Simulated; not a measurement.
Levels about the gap of amorphous B32N32Co (65 atoms in a cell of 669 Å³, 2.12 g/cm³; zone centre alone, so wide bands show as single levels with stretches between that a denser mesh fills), at the geometry that PBE relaxed, where it gives -1.4 GPa on a denser mesh. The participation number counts the atoms over which a state spreads; weights are charges in smoothed Voronoi cells. The levels come from a single point, so bond lengths are those of that geometry. Method of the levels: PBE, scalar-relativistic without spin-orbit coupling. Sampling: the zone centre alone; Fermi-Dirac width 0.01 eV; collinear spin, started from moments on atoms; no Hubbard U, moments started parallel, and no other order was tried (at the end a net moment of 3.0 μB). In the spin-polarised cell the level spacing at the Fermi energy can part levels of unlike spin. At PBE the levels at both edges of the gap are localised (band-tail or defect states), and the nearest spread-out levels lie 3.1 eV apart at the zone centre.

Preparation: random packing, a CHGNet melt and quench, and a DFT relaxation. N atoms were pushed apart under 1.9 Å during the dynamics, to hinder bonds among them. The hot cell started wider than the set density and was brought back towards it in steps. It is the lowest in DFT energy of 2 quenches. It is a model cell: composition and starting density were chosen by hand, and all elements were melted together. No dispersion term was used. Its density started from a set value of 2.12 and ended at 2.12 g/cm³. The simulated quench (nominally 730 K/ps over its main leg) is rapid and tends to freeze in more defects than a deposited or slowly cooled glass has. One small periodic cell is one sample of the glass; other quenches scatter about these values. The volume was held where the preparation left it, at a PBE pressure of -1.4 GPa (tension). Stress components on the final sampling reach 4.7 GPa. Cycles of charging lowered its energy after that relaxation.

```tsv
E - E(highest filled), eV	filling	spin	participation number	largest on	weight Co	weight N	weight B
-0.62	filled	dn	10.8	N, 2 neighbours	0.03	0.74	0.23
-0.48	filled	up	15.0	Co, 3 neighbours	0.14	0.71	0.15
-0.22	filled	dn	2.3	Co, 3 neighbours	0.65	0.25	0.10
-0.15	filled	up	5.8	Co, 3 neighbours	0.37	0.46	0.17
-0.04	filled	dn	1.6	Co, 3 neighbours	0.78	0.15	0.07
-0.02	filled	dn	8.4	N, 2 neighbours	0.06	0.42	0.52
0.00	filled	up	9.9	N, 2 neighbours	0.04	0.47	0.49
0.58	empty	dn	1.6	Co, 3 neighbours	0.79	0.14	0.07
1.15	empty	dn	2.1	Co, 3 neighbours	0.68	0.21	0.11
1.81	empty	dn	2.1	Co, 3 neighbours	0.68	0.21	0.11
2.62	empty	up	15.8	B, 3 neighbours	0.03	0.27	0.70
2.68	empty	dn	18.8	B, 3 neighbours	0.03	0.27	0.70
2.85	empty	up	33.9	B, 3 neighbours	0.01	0.27	0.71
2.89	empty	dn	31.8	B, 3 neighbours	0.02	0.27	0.70
```

Most localised among these is the empty level at +0.58 eV, on a Co atom, which has 3 neighbours (N 1.89 Å, N 1.93 Å, N 1.94 Å).
